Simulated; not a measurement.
By hand: energy of the reaction between neutral defects in MgO (rock salt, Fm-3m)

Consider the energy of the reaction between neutral defects in MgO (rock salt, Fm-3m). Reaction: cell B → cell A + 1/2 O2 (gas). The sign is products less reactants.

A: a supercell of 64 sites of MgO (rock salt, Fm-3m) with B on an O site (6 Mg at 2.23 Å); an odd number of electrons; spin state with PBE: net moment 3.0 μB a cell.

B: a supercell of 64 sites of MgO (rock salt, Fm-3m) with B off the lattice sites (1 O at 1.28 Å); an odd number of electrons; spin state with PBE: net moment 1.0 μB a cell.

Setting: static, neutral cells (PAW) whose structures rest at the PBE level. The program runs with its PAW set soft_1. Other levels take these structures. The lattices are those relaxed with PBE, so at other levels the solids can be strained, which adds to the spread. Larger cells are relaxed from a start prepared with the learned potential CHGNet, on a coarser mesh till forces fall under 0.03 eV/Å, which some starts already meet. A dispersion term (D3(BJ), or D4 for r2SCAN) was computed beside these levels and is taken off wherever the name lacks it. Space groups of crystals are read within 0.01 Å. Spin states are those reached from the starting moments, not proven ground states. Cell A has symmetry Pm-3m within 0.02 Å and got no random move, so less symmetric positions, which may lie lower, weren't tried.

Total energies of the cells in eV, at zero smearing width. They compare only within one column; the weights balance every element.

```tsv
cell	atoms	weight	PBE	RPBE
A: MgO:B_O	64	+1	-79392.75314	-79534.28623
B: MgO:B_i	65	−1	-79960.79794	-80103.75715
O2 (gas)	2	+1/2	-1129.95062	-1133.90065
```

PBE: (-79392.75314) − (-79960.79794) + 1/2 × (-1129.95062) = 3.069 eV.

RPBE: (-79534.28623) − (-80103.75715) + 1/2 × (-1133.90065) = 2.521 eV.

What follows from the PBE value: Per mole of the reaction as written, 3.069 eV × 96.485 = 296.1 kJ.
